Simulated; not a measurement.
We look at the surface energy of the Ga(010) slab, the mean of its two faces. Reaction: 24 Ga (Cmce) → cell A.

Cell A: a slab of Ga (Cmce) cut along (010), 24 atoms, square cell of 4.58 Å (21.0 Å²), symmetry Pbcm within 0.02 Å, 21.6 Å thick under 16 Å of vacuum, in-plane vectors held at the crystal's; planes from bottom to top: Ga2 × 12; all atoms within 0.5 Å of the crystal's sites, in a cell too small to show a reconstruction; spin state with PBE: run without spin, k-point mesh 10×10×1.
```
CELL_PARAMETERS angstrom
      4.58221     0.00000     0.00000
      0.00000     4.58244     0.00000
      0.00000     0.00000    37.74975
ATOMIC_POSITIONS crystal
  Ga 0.50000 0.16897 0.21348
  Ga 0.50000 0.41212 0.31319
  Ga 0.50000 0.90980 0.27367
  Ga 0.50000 0.58344 0.37736
  Ga 0.00000 0.08788 0.31319
  Ga 0.00000 0.33103 0.21348
  Ga 0.00000 0.91656 0.37736
  Ga 0.00000 0.59020 0.27367
  Ga 0.50000 0.08192 0.41626
  Ga 0.50000 0.41892 0.51933
  Ga 0.50000 0.91892 0.48067
  Ga 0.50000 0.58192 0.58374
  Ga 0.00000 0.08108 0.51933
  Ga 0.00000 0.41808 0.41626
  Ga 0.00000 0.91808 0.58374
  Ga 0.00000 0.58108 0.48067
  Ga 0.50000 0.08344 0.62264
  Ga 0.50000 0.40980 0.72633
  Ga 0.50000 0.91212 0.68681
  Ga 0.50000 0.66897 0.78652
  Ga 0.00000 0.09020 0.72633
  Ga 0.00000 0.41656 0.62264
  Ga 0.00000 0.83103 0.78652
  Ga 0.00000 0.58788 0.68681
```

Reference: Ga (Cmce), 4 atoms in the cell, the relaxed perfect crystal repeated, atoms not moved again, k-point mesh 10×10×12 on the run's own vectors.

Plane-wave PAW calculations with the program, its default PAW set, cutoff 420 eV, 500 eV for r2SCAN. The structures are at rest with PBE, within the held lattices; other levels are single points on them. Neutral cells; Fermi-Dirac smearing of at most 0.10 eV in the solids, energies taken to zero width. The lattices are those relaxed with PBE, so at other levels the solids can be strained, which adds to the spread. Larger cells are relaxed from a start prepared with the learned potential CHGNet till forces fall under 0.03 eV/Å, which some starts already meet. A dispersion term (D3(BJ), or D4 for r2SCAN) was computed beside these levels and is taken off wherever the name lacks it. The PAW files were made for PBE and serve at the other functionals too. Space groups of crystals are read within 0.01 Å. No zero-point or thermal terms. Cells are local rest points, mostly with their start's symmetry. No correction for cell size.

What value does PBE give?

0.90 J/m², for 24 Ga (Cmce) → cell A.

How does the value move with the functional?


| Functional | value (J/m²) | less PBE |
|---|---|---|
| r2SCAN | 1.03 | 0.13 |

The levels shown span 0.13 J/m², from PBE (0.90) to r2SCAN (1.03).
